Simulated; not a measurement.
Take Ga3Co (space group P4_2/mnm, No. 136; a = 6.168 Å, c = 6.361 Å; non-magnetic) as the base. Axes: x, y, z lie along a, b, c of the conventional cell.

The values are results of PBEsol/PAW, spin-orbit coupling left out, not measurements.

Strains are applied to the cell and any free atomic positions relax; under biaxial strain the out-of-plane vector relaxes too.

One change was made to it. Results:

```csv
quantity,base,after
energy relative to the base (free energy F),0 meV/atom,+14 meV/atom
"pressure (mean of the normal stresses, compression positive)",0.0 GPa,-3.5 GPa
volume per atom,15.13 Å³,15.54 Å³
band gap,zero,zero
```

### Question
Which change produced these results?
A) uniaxial strain ε_zz = −4.34 %
B) biaxial strain +2.65 %, plane normal [001], relaxed out of plane
C) biaxial strain +1.66 %, plane normal [001], relaxed out of plane

### Answer
B, biaxial strain +2.65 %, plane normal [001], relaxed out of plane. For comparison, the energy relative to the base in the other runs: biaxial strain +1.66 %, plane normal [001], relaxed out of plane gives +5.5 meV/atom; uniaxial strain ε_zz = −4.34 % gives +15 meV/atom.

Without a gap, meshes like the base's 6×6×6 leave anisotropic stresses uncertain by several tenths of a GPa, and small strain energies with them. Whether these cells are dynamically stable was not tested. Starting moments died away, wholly or in part, for the base; another magnetic solution may exist. All final runs are without spin polarisation.
